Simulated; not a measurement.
Base system: GaN in the wurtzite structure (space group P6_3mc, No. 186; a = 3.1826 Å, c = 5.1853 Å).

Modification: Al replaces 50.0 % of the Ga, ordered in a cell of 8 atoms (starting symmetry Pmn2_1) and fully relaxed.

The other end (x = 1) is AlN in the wurtzite structure (space group P6_3mc, No. 186): 10.46 Å³/atom, PBEsol gap 4.09 eV.

Levels (PAW): PBEsol (420 eV, no SOC); HSE06 (420 eV, without spin-orbit coupling).

The geometry is relaxed with PBEsol.

```
Item              Result
---------------  -------
PBEsol band gap  2.87 eV
```

With HSE06 at the same geometry, the band gap grows by 1.37 eV to 4.24 eV.

Single points use the geometry relaxed with PBEsol. These are small ordered cells, not random alloys; other orderings at the same x differ. No phonon test of stability was made.
